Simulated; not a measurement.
For 1T (CdI2-type) CaI₂, PBE-D3(BJ) (PAW) gives:

```
Quantity                          Value
------------------------------  -------
equilibrium lattice constant a  4.434 Å
lattice parameter c             6.925 Å
```

**Question.** What does r²SCAN-D4 (PAW) give for the same quantities?

**Answer.** 
- lattice constant a: 4.490 Å (increases by 1.3 %)
- lattice parameter c: 7.055 Å (rises by 1.9 %)

Changes are worked out from the printed values.

Unless a cell is named, each level is at its own relaxed cell (PBE-D3(BJ) 39.29, r²SCAN-D4 41.06 Å³/atom).

The program's density-functional and Hartree–Fock values are scalar-relativistic unless marked +SOC, with PAW data made under PBE.
